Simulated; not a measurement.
# A computed series for WSi2: response to strain

The parent structure is WSi$_{2}$ (space group I4/mmm, No. 139; a = 3.1853 Å, c = 7.7731 Å; relaxed with 0.1 eV smearing). Axes: x, y, z lie along a, b, c of the conventional cell.

Strains are applied to the cell and any free atomic positions relax.

Calculations: LDA, spin-orbit coupling left out.

Candidates:
(a) tensor shear ε_xz = +0.29 %
(b) tensor shear ε_xz = +1.14 %
(c) tensor shear ε_xz = +0.57 %

Notes on the quantities. energy relative to the base: free energy F.

Q: Order them by energy relative to the base, lowest first.

A: (a) tensor shear ε_xz = +0.29 % (+0.3 meV/atom), (c) tensor shear ε_xz = +0.57 % (+1.1 meV/atom), (b) tensor shear ε_xz = +1.14 % (+4.6 meV/atom)

Whether these cells are dynamically stable was not tested. All final runs are without spin polarisation.
